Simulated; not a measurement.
**One-dimensional Li body, 25 atoms a period**

Calculation: PBE (plane waves to 420 eV, PAW). Mesh 1×1×18. No spin polarisation. One-dimensional cell, images about 11 Å apart. A hypothetical model. Only distortions within the start's symmetry and period were free. On relaxing, bonds broke or formed. Buckling under compression is shut out by symmetry and the short period.

| Quantity | Value |
|---|---|
| period along the axis (25 atoms) | 3.171 Å |
| largest distance between nuclei across the axis | 14.01 Å |
| PBE gap | none (under 0.01 eV) |
| work function (PBE) | 2.91 eV |
| axial stiffness dF/dε (from strains of ±1.5 %, atoms' positions across the axis held fixed, so an upper estimate) | 43 nN |

```
CELL_PARAMETERS angstrom
     21.50000     0.00000     0.00000
      0.00000    21.50000     0.00000
      0.00000     0.00000     3.17105
ATOMIC_POSITIONS crystal
  Li 0.26961 0.26961 0.50000
  Li 0.25140 0.41871 0.50000
  Li 0.25140 0.58129 0.50000
  Li 0.26961 0.73039 0.50000
  Li 0.41871 0.25140 0.50000
  Li 0.34806 0.34806 0.00000
  Li 0.42435 0.42435 0.50000
  Li 0.33733 0.50000 0.00000
  Li 0.42435 0.57565 0.50000
  Li 0.34806 0.65194 0.00000
  Li 0.41871 0.74860 0.50000
  Li 0.58129 0.25140 0.50000
  Li 0.50000 0.33733 0.00000
  Li 0.57565 0.42435 0.50000
  Li 0.50000 0.50000 0.00000
  Li 0.57565 0.57565 0.50000
  Li 0.50000 0.66267 0.00000
  Li 0.58129 0.74860 0.50000
  Li 0.73039 0.26961 0.50000
  Li 0.65194 0.34806 0.00000
  Li 0.74860 0.41871 0.50000
  Li 0.66267 0.50000 0.00000
  Li 0.74860 0.58129 0.50000
  Li 0.65194 0.65194 0.00000
  Li 0.73039 0.73039 0.50000
```
